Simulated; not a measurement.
# KZnF3: strain along the normal

KZnF3 (cubic perovskite, Pm-3m, 13.308 Å³/atom at rest) under an equal strain ε in the (001) plane with the normal axis free, as in a coherent film. PBEsol in a plane-wave DFT program (PAW, default set), 420 eV, 8×8×8 Γ-centred mesh, Fermi-Dirac smearing 0.05 eV; ions are relaxed within the symmetry of each cell.

Here s stands for strain and y for normal strain.

```csv
strain (%),normal strain (%)
-1.20,0.96
-0.60,0.47
0.00,0.00
0.60,-0.45
1.20,-0.88
3.00,?
```

Question: Fit y against s with a straight line, and predict the withheld value at s = 3.00.

Answer: Means: s 0, y 0.020. About the means, the sum of products is -2.7600 and the sum of squares of s is 3.6000; the slope is their ratio. Least squares gives y = 0.020 - 0.7667·s. Residuals (row less fit): 0.020, -0.010, -0.020, -0.010, 0.020; standard error 0.022 (degrees of freedom: 3). The slope, -0.77 ± 0.01, is the elastic response of the normal axis, −2C12/C11 for this plane. At the withheld row, y = 0.020 - 0.7667 × 3.0 = -2.280%. The calculation gives -2.09%, 0.190% above the prediction (6.2 % of the range of y with the withheld value included). The row lies outside the fitted rows, so this is an extrapolation. From the scatter of the fitted rows alone, a prediction at this place has a standard error of 0.042%, so the miss is 4.5 times that.

One order more, fitted to all 11 runs of the series, follows each within 0.01, so the miss is the next term of a smooth law. The primitive cell can neither tilt nor turn polar against its symmetry, as such crystals can under strain. Rows are the converged runs of the series near zero and its far end; series whose fitted rows scatter by over a few per cent of the range, as at a crossing or softening among them, aren't shown in this form. Most that stay on the fit to the last digits aren't either.
